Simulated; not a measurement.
Consider Ti in the hcp (Mg type) structure (space group P6_3/mmc, No. 194; a = 2.939 Å, c = 4.654 Å; relaxed with 0.1 eV smearing). Axes: x lies along a and z along c of the hexagonal cell.

Method: PBE (PAW, no spin-orbit coupling), earlier PAW set.

Now apply this change: uniaxial stress, 2 GPa compression along x; all other stress components relax to zero.

Task: How does this affect the secant Young's modulus along x and mean lateral Poisson ratio?

Result: The secant Young's modulus along x is 110 GPa; the mean lateral Poisson ratio is 0.34.

Load acts through the strain it causes; cell and atoms are relaxed under it. Beyond what the load breaks, stability against distortions was not tested. All final runs are without spin polarisation.
